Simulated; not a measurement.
What biaxial strain +2.29 %, plane normal [001], relaxed out of plane does to PtSe2

The parent structure is PtSe2 in the CdI2 type structure (space group P-3m1, No. 164; a = 3.7352 Å, c = 5.2073 Å; layered, stacked along the Cartesian z axis; relaxed with 0.1 eV smearing). Axes: x lies along a and z along c of the hexagonal cell.

Modification: biaxial strain +2.29 %, plane normal [001], relaxed out of plane (Cartesian); in-plane vectors clamped, the third vector and the atoms free.

Computed with r2SCAN+rVV10/PAW, scalar-relativistic without spin-orbit coupling. Settings: 18×18×11 k-points, 0.1 eV Fermi–Dirac smearing.

The volume per atom shrinks by 0.05 Å³ to 20.92 Å³ and the shortest interatomic distance grows by 0.020 Å, from 2.516 Å to 2.536 Å. The pressure (mean of the normal stresses, compression positive) goes from zero to -2.6 GPa and the band gap is still zero. The out-of-plane strain comes out as -4.68 % and the ratio −ε⊥/ε∥ comes out as 2.04. The mean in-plane stress (compression positive) is -3.9 GPa.

The small volume change is not settled: the unstrained crystal itself has 21.12 Å³ per atom with 0.05 eV smearing and 14×14×9 k-points, against 20.97 Å³ with the settings used here, a larger difference than the strain makes.

Spin-orbit coupling, missing from the scalar runs, can matter with Pt. Stability against distortions was not tested. The final runs are not spin-polarised. The zero or small gap of PtSe2 can change with the level of theory.
